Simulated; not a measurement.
System: Mg vacancy in MgS (Fm-3m) (charge state -2). Level of theory: PBE, PAW (plane waves to 420 eV).

Settings: 64 host sites, the relaxed PBE lattice, the Γ point alone, smearing 0.01 eV, spin-restricted, no image-charge correction. Energies are static. The charge state is imposed; whether it is stable for some Fermi level was not computed. Forms of the defect that were not tried may lie lower.

Barriers: single points on a 2×2×2 k-point mesh shifted by half a step at the bands' geometries.

Relaxed starting cell (atoms counted from 1):

```xyz
63
Lattice="10.4594 0.0000 0.0000 0.0000 10.4594 0.0000 0.0000 0.0000 10.4594" Properties=species:S:1:pos:R:3 pbc="T T T"
Mg    -0.0036    -0.0001     5.2339
Mg    -0.0031     5.2298     0.0046
Mg    -0.0036     5.2299     5.2342
Mg     5.2261     0.0008     0.0043
Mg     5.2263     0.0003     5.2340
Mg     5.2266     5.2303     0.0038
Mg     5.2264     5.2302     5.2337
S      2.7310     0.0007     0.0046
S      2.6470     0.0004     5.2343
S      2.6470     5.2303     0.0042
S      2.6265     5.2301     5.2340
S      7.7210    -0.0001     0.0044
S      7.8059     0.0004     5.2341
S      7.8058     5.2300     0.0043
S      7.8257     5.2296     5.2340
Mg    -0.0037     2.5621     2.5676
Mg    -0.0042     2.5617     7.9027
Mg    -0.0029     7.8972     2.5660
Mg    -0.0037     7.8962     7.9018
Mg     5.2257     2.6017     2.6061
Mg     5.2257     2.6018     7.8631
Mg     5.2267     7.8589     2.6053
Mg     5.2261     7.8587     7.8621
S      2.6182     2.6220     2.6266
S      2.6182     2.6225     7.8424
S      2.6187     7.8377     2.6261
S      2.6187     7.8384     7.8418
S      7.8337     2.6221     2.6270
S      7.8337     2.6224     7.8425
S      7.8347     7.8376     2.6264
S      7.8338     7.8374     7.8410
Mg     2.5583     0.0000     2.5664
Mg     2.5575     0.0008     7.9019
Mg     2.5978     5.2297     2.6049
Mg     2.5977     5.2304     7.8623
Mg     7.8934     0.0001     2.5661
Mg     7.8928    -0.0002     7.9015
Mg     7.8551     5.2299     2.6052
Mg     7.8547     5.2297     7.8623
S     -0.0034     0.0004     2.7388
S     -0.0039    -0.0005     7.7291
S     -0.0033     5.2283     2.6550
S     -0.0033     5.2311     7.8137
S      5.2263     0.0004     2.6549
S      5.2264     0.0006     7.8139
S      5.2264     5.2303     2.6343
S      5.2261     5.2303     7.8335
Mg     2.5578     2.5630     0.0047
Mg     2.5973     2.6015     5.2343
Mg     2.5589     7.8981     0.0040
Mg     2.5983     7.8589     5.2339
Mg     7.8934     2.5623     0.0057
Mg     7.8545     2.6015     5.2349
Mg     7.8937     7.8968     0.0037
Mg     7.8553     7.8584     5.2334
S     -0.0041     2.7347     0.0044
S     -0.0036     2.6506     5.2360
S     -0.0033     7.7246     0.0048
S     -0.0030     7.8095     5.2330
S      5.2260     2.6509     0.0049
S      5.2259     2.6302     5.2344
S      5.2268     7.8098     0.0042
S      5.2265     7.8299     5.2338
```
Cell charge -2.

End state 1 differs by these moves (Å; atoms that move under 0.08 Å are left out):

| atom | element | Δx | Δy | Δz |
|---|---|---|---|---|
| 8 | S | -0.11 | 0.00 | 0.00 |
| 12 | S | 0.11 | 0.00 | 0.00 |
| 16 | Mg | 0.00 | -2.50 | -2.50 |
| 24 | S | 0.11 | 0.00 | 0.00 |
| 28 | S | -0.11 | 0.00 | 0.00 |
| 32 | Mg | 0.00 | 0.06 | 0.06 |
| 36 | Mg | 0.00 | 0.06 | 0.06 |
| 40 | S | 0.00 | -0.11 | -0.11 |
| 41 | S | 0.00 | -0.03 | 0.13 |
| 42 | S | 0.00 | 0.13 | -0.03 |
| 48 | Mg | 0.00 | 0.06 | 0.06 |
| 52 | Mg | 0.00 | 0.06 | 0.06 |
| 56 | S | 0.00 | -0.11 | -0.11 |
| 57 | S | 0.00 | -0.03 | 0.12 |
| 58 | S | 0.00 | 0.13 | -0.03 |

Q: What forward and backward barriers to end state 1 does PBE, PAW give?

A: forward 1.12 eV, backward 1.12 eV; at the saddle point atom 16 has neighbours 2 Mg at 2.94; 2 S at 2.30, S at 2.57, S at 2.64 Å. The saddle point's order was not checked, and it lies on a symmetry element of the cell, where a band can be held.
